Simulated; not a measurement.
A 16-atom cell of (V,Cr)2AlC started in the 211 MAX phase structure, site fractions V 0.750, Cr 0.250, short-range order -0.04 in the first shell of the mixed sites (0 is random, a negative value favours unlike neighbours), space group Pmm2 at the end, an ordered arrangement that its symmetry holds. The mixed sublattice has 8 sites.

The mixing enthalpy is taken against the end members in the 211 MAX phase type (which need not be the stable form of AlV2C and AlCr2C), relaxed in the same cell and mesh.

Level of theory: PBE (plane waves to 420 eV, PAW). Spin–orbit coupling is left out; the runs are not spin-polarised. Its k-point mesh 10×6×3, Fermi–Dirac width 0.05 eV.

```
cell       energy at zero smearing (eV)
---------  ----------------------------
AlV2C                        -26461.525
AlCr2C                       -30178.669
Al2CrV3C2                    -27390.815
```

Q: Work out the mixing enthalpy per mixed site and the interaction parameter Ω of a regular solution.

A: With x = 2/8 of the second end member, ΔH = [-27390.815 − 6/8 × (-26461.525) − 2/8 × (-30178.669)] / 8 = 0 meV against the separate end members. Ω = ΔH / x(1 − x) is then also zero to within a few meV. The energy difference behind it is too small to tell from the numerical noise of the mesh and the relaxation, so no sign can be given to Ω.
